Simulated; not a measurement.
Base system: ZnCu₂SnS₄ (space group I-4, No. 82; a = 5.374 Å, c = 10.755 Å). Axes: x, y, z lie along a, b, c of the conventional cell.

Level of theory: DFT with PBEsol, PAW potentials and a 420 eV plane-wave cutoff, no spin-orbit coupling.

Now apply this change: the cell is stretched by 1.50 % along z with no lateral relaxation; the atoms relax in the strained cell.

### Question
Predict the stress tensor and what it implies for the stiffness.

### Answer
Stress of the strained cell less that of the base (GPa, compression positive):
```
  -0.96    0.00    0.00
   0.00   -0.96    0.00
   0.00    0.00   -1.55
```

Then −Δσ_ii/ε with ε = 0.0150 gives secant stiffness values (nonlinear terms included at this strain): C33 ≈ 103 GPa, C13 ≈ 64 GPa and C23 ≈ 64 GPa.

Stability against distortions was not tested. All final runs are without spin polarisation.
